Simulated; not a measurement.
Relaxation of the outer planes of a thin, six-plane (110) film of rock-salt PbS in its 1x1 cell (cut with top plane Pb + S, bottom plane Pb + S), outermost plane spacing 2.12 Å in the ideal cut.

The numbers are results of PBE (plane waves to 420 eV, PAW), not measurements.

Set-up: 12 atoms, Pb6S6, 10.6 Å thick at the start; mesh 6x4x1; 0.025 eV smearing; dipole correction on; all atoms relaxed; start symmetry kept, larger cells not searched; no spin, no spin-orbit, no U. The film keeps no bulk-like middle: plane spacings change strongly all the way through it, so the values belong to this film and not to the surface of a thick crystal.

| plane | atoms | bulk spacing to the next (Å) | relaxed spacing (Å) | change (%) | rumpling (Å) |
|---|---|---|---|---|---|
| 1 | Pb + S | 2.124 | [?] | [?] | [?] |
| 2 | Pb + S | 2.124 | 2.635 | 24.1 | 0.17 (S outermost) |

Complete the blanks.


- 1, relaxed spacing (Å): 1.776
- 1, change (%): -16.4
- 1, rumpling (Å): 0.15 (Pb outermost)
